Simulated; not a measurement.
# Antifluorite Be₂C: band gap by level of theory

No measured gap is used here.

```
level (code)                value (eV)  cell (Å³/atom)
---------------------  ---------------  --------------
LDA           1.18 (indirect)            6.81
PBE           1.17 (indirect)            6.81
PBEsol        1.07 (indirect)            6.81
PBE-D3(BJ)               1.19            6.51
PBE-D4                   1.18            6.63
rVV10                    1.39            6.77
HSE06                       …            6.81
PBE0          2.58 (indirect)            6.81
Hartree–Fock  7.83 (indirect)            6.81
G0W0@HSE06                  …            6.81
G0W0@PBEsol                 …            6.81
```

Problem. Fill in the missing entries.

Solution. 
- HSE06, value (eV): 1.90 (indirect)
- G0W0@HSE06, value (eV): 2.41 (indirect)
- G0W0@PBEsol, value (eV): 2.10 (indirect)

Computed values are for a static lattice. PBE-D3(BJ), PBE-D4, rVV10: the gap is read on the k mesh or supercell of the run alone and can be too large. G0W0@HSE06: GW on a hybrid start was not checked against another program. Values are at the measured cell; PBE-D3(BJ) at the level's own relaxed cell; PBE-D4 at the level's own relaxed cell; rVV10 at the level's own relaxed cell. Cutoffs and k meshes differ between the levels. The program's density-functional and Hartree–Fock values are scalar-relativistic unless marked +SOC, with PAW data made under PBE.
